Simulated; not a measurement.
The reference is CsSnBr3 in the cubic perovskite structure (space group Pm-3m, No. 221; a = 5.8964 Å).

(Cell as relaxed with PBE.)

Levels (PAW): PBE (420 eV, no spin-orbit coupling); PBEsol (420 eV, without spin-orbit coupling).

Each level relaxes its own structure.

```tsv
base	PBE	PBEsol
volume per atom	41.00 Å³	38.31 Å³
lattice parameter a	5.896 Å	5.764 Å
band gap	0.65 eV	0.22 eV
```

One thing is altered: a fraction x = 0.333 of the Br sites is given to Au, ordered in a cell of 10 atoms (starting symmetry Pmm2) and fully relaxed.

```json
[
 {"quantity": "mixing energy (to 0.01 eV only: unlike meshes or grids) (against an end that may be hypothetical)", "PBE": "+0.04 eV/atom", "PBEsol": "…"},
 {"quantity": "volume per atom", "PBE": "38.11 Å³", "PBEsol": "…"}
]
```

Predict the PBEsol column.


- mixing energy (to 0.01 eV only: unlike meshes or grids) (against an end that may be hypothetical), PBEsol: +0.05 eV/atom
- volume per atom, PBEsol: 34.95 Å³

PBE's volume per atom lies 3.16 Å³ above PBEsol's (9.0 %). Neither level is exact; PBEsol is the comparison here, not a measurement.

These are small ordered cells, not random alloys; other orderings at the same x differ. Spin-orbit coupling, missing from the scalar runs, can matter with Au. No phonon test of stability was made. No Hubbard U is applied, and correlation can decide whether such a compound is a metal. The final runs are not spin-polarised. Many cubic perovskites are stable only at high temperature; tilts and polar distortions were not tested. A zero or small gap of CsSnAuBr2 and CsSnBr3 can be the functional's error rather than a property of the material.
